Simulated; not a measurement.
Consider InAs in the zinc blende structure (space group F-43m, No. 216; a = 6.1863 Å). Axes: x, y, z lie along the cube axes.

Level of theory: plane-wave PAW DFT at the PBE level (unnamed code 420 eV), no spin-orbit coupling.

Base values:

```
Item                                Value
-----------------------------  ----------
Shortest interatomic distance  5.062 bohr
Band gap                             zero
```

Now apply this change: a free-standing slab of 6 layers (12 atoms, 2 a layer) is cut normal to [110], with 15 Å of vacuum and the in-plane cell held at bulk.

Q: What does the calculation give for the shortest interatomic distance after the change?

A: The shortest interatomic distance falls by 0.059 bohr, from 5.062 bohr to 5.003 bohr.

Q: What happens to the band gap?

A: The band gap goes from zero to 0.50 eV.

Q: Predict the new valence-band top at Γ.

A: The valence-band top at Γ (three highest levels, from the VBM) is 0.00, -0.19, -0.36 eV.

Q: What happens to the gap character?

A: The gap character amounts to direct at Γ.

Whether these cells are dynamically stable was not tested. The final runs are not spin-polarised. The zero or small gap of InAs can change with the level of theory. k-point labels follow each cell's own Brillouin zone.
